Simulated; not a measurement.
A run: La with a change (uniaxial strain ε_yy = +0.52 %); r2SCAN, PAW, 500 eV (without spin-orbit coupling).

Input:

Input:
```yaml
crystal:
  lattice:
    - [3.7835447881, 0, 0]
    - [-1.8917723941, 3.2936844615, 0]
    - [0, 0, 12.0680546512]
  atoms:
    - { symbol: La, position: [0, 0, 0] }
    - { symbol: La, position: [0, 0, 0.5] }
    - { symbol: La, position: [0.3333333333, 0.6666666667, 0.25] }
    - { symbol: La, position: [0.6666666667, 0.3333333333, 0.75] }
basis: { ecutwfc: 500, ecutrho_ratio: 4, xc_grid: 4, fft_grid_basis: typed }
kpoints: { mp_grid: { grid: [18, 18, 5] } }
hamiltonian:
  xc: r2scan
  dispersion: none
  pseudopotentials: { kind: paw }
scf: { occupations: { method: fermi_dirac, width: 0.1 }, convergence: { dr2_threshold: 0.0000000004 } }
relax: { f_tol: 0.005, max_steps: 50 }
output: { forces: true, stress: true }
checkpoint: { write: state.ck, write_every: 1000 }
```

Output (explanatory and most iteration lines left out):

```
Relaxation: its limit of steps is 50 (relax.max_steps)
Pseudopotential: La, paw, valence charge 11
Crystal: 4 atoms, lattice volume = 150.390 Å³
Basis set: ecut = 500 eV, 3791 PW (Γ), exchange–correlation on 120×120×360 points (64 copies of the dense FFT grid, shifted against one another)
Bands: 27, of which v1, the nominal top of the filled ones, is band 22 counted from 1 (21 counted from 0)
Symmetry: 8 space group operations
Space group: Cmcm (ITA 63), of the structure as read, at distance tolerance 5.3e-5 Å
k-points: 273 of 1620
Functional: x = r2scan, c = r2scan; τ floored in thin density (d = 2e-4 eV/Å³)
SCF iter   1: F=—  HF=-25058.581084 eV  |F-HF|=—  |Δ(HF+E_count)|=         —  Δρ=8.41e-3  dr2=1.10e-1  dr2_τ=9.73e-3  ethr=1.77e-3  ⟨swp⟩=7.7  Hψ=41566  notcnv=0
SCF iter   2: F=—  HF=-25058.811335 eV  |F-HF|=—  |Δ(HF+E_count)|=   2.30e-1  Δρ=4.27e-3  dr2=2.63e-2  dr2_τ=1.35e-3  ethr=2.50e-4  ⟨swp⟩=3.0  Hψ=17185  notcnv=0
SCF 1 converged in 10 iterations: F = -25058.809331 eV  dr2 = 5.75e-12
relax step   1: F+E_penalty+E_count = -25058.80933082 eV  Δ(F+E_penalty+E_count) = +0.000e0 eV  max|allowed force component| = 4.900e-3 eV/Å  Δτ_max = 0.0000 Å  (10 SCF iters, accepted)
Crystal: 4 atoms, lattice volume = 150.390 Å³
SCF iter   1: F=—  HF=-25058.809331 eV  |F-HF|=—  |Δ(HF+E_count)|=         —  Δρ=7.10e-8  dr2=5.64e-12  dr2_τ=1.25e-13  ethr=1.00e-12  ⟨swp⟩=2.4  Hψ=47863  notcnv=0
SCF iter   2: F=-25058.809331 eV  HF=-25058.809331 eV  |F-HF|=1.46e-11  |Δ(HF+E_count)|=  1.46e-11  Δρ=4.81e-8  dr2=2.55e-12  dr2_τ=5.67e-14  ethr=1.00e-12  ⟨swp⟩=3.1  Hψ=20974  notcnv=0
SCF 2 converged in 2 iterations: F = -25058.809331 eV  dr2 = 2.55e-12
SCF converged after 2 iterations
Free energy (F): -25058.809331 eV
Internal energy: -25058.608516 eV  (E = F + TS)
E sigma→0 (E₀):  -25058.708924 eV
Entropy (-TS):   -0.200814 eV (-50.204 meV/atom)
Fermi energy:    10.978189 eV
--- Forces (eV/Å), atoms counted from 1 ---
  atom   1  La    -0.00000000    -0.00000000     0.00000000
  atom   2  La    -0.00000000     0.00000000     0.00000000
  atom   3  La     0.00000000    -0.00489973     0.00000000
  atom   4  La    -0.00000000     0.00489973     0.00000000
--- Stress (GPa, compression-positive) ---
       -0.070674       0.000000       0.000000
        0.000000      -0.236486       0.000000
        0.000000       0.000000      -0.048968
  P = ⅓ Tr σ = -0.1187 GPa (-1.187 kbar)
--- Relaxed structure (1 steps of the walk, 1 accepted, 0 SCFs on fresh bases) ---
  atoms:
    - { symbol: La, position: [0.0, 0.0, 0.0] }
    - { symbol: La, position: [0.0, 0.0, 0.5] }
    - { symbol: La, position: [0.33333333335000004, 0.6666666667000001, 0.25] }
    - { symbol: La, position: [0.6666666666500002, 0.3333333333, 0.7500000000000001] }
```

No phonon test of stability was made. The cell was made from La (space group P6_3/mmc, No. 194) by this change: uniaxial strain ε_yy = +0.52 %.
